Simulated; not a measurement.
GaN under load (space group P6_3mc), PBEsol, rigid bands run with an electronic-structure code. Condition of this run: hydrostatic pressure 5 GPa (the target of the relaxation). Band gap 2.04 eV, N_c = 2.00e18 cm⁻³ and N_v = 9.50e19 cm⁻³ at 300 K, conductivity masses along z (a = (3.16, 0.00, 0.00) Å; b = (-1.58, 2.73, 0.00) Å; c = (0.00, 0.00, 5.14) Å) of 0.178 mₑ (electrons) and 1.79 mₑ (holes). Take k_BT = 0.02585 eV.

Problem. A film of it is 5 nm thick, with its normal along the direction named. Estimate the confinement energies in an infinite well.

Solution. ħ²π²/(2m t²) = 0.376 eV·nm²/(m/mₑ × t²) gives 84.5 meV for electrons and 8.40 meV for holes, so the gap would widen to about 2.13 eV. Finite barriers and nonparabolic bands lower this, and with several valleys or bands the heaviest mass along the normal sets the lowest level, not this average.

Problem. Find the intrinsic carrier density and the intrinsic Fermi level.

Solution. n_i = √(N_c N_v) exp(−E_g/2k_BT) = 1.38e19 × exp(−39.46) = 1.0e2 cm⁻³. The level lies (k_BT/2) ln(N_v/N_c) = 50 meV from mid-gap (positive towards the conduction band). Each 0.1 eV added to the gap lowers n_i by a factor of 6.9.

Problem. What thermal injection velocity √(2k_BT/πm) limits a ballistic channel along the direction named?

Solution. 1.28e7 cm/s for electrons and 4.02e6 cm/s for holes, a ratio of √(m_h/m_e) = 3.17, for dilute carriers.

Rigid bands with the computed gap, which PBEsol puts well below the real one of GaN, so the true n_i is lower by many orders of magnitude; masses take one relaxation time for all states. Spin-orbit coupling is left out; where it splits the top of the valence band, N_v and the p-type Seebeck coefficient come out somewhat high without it.
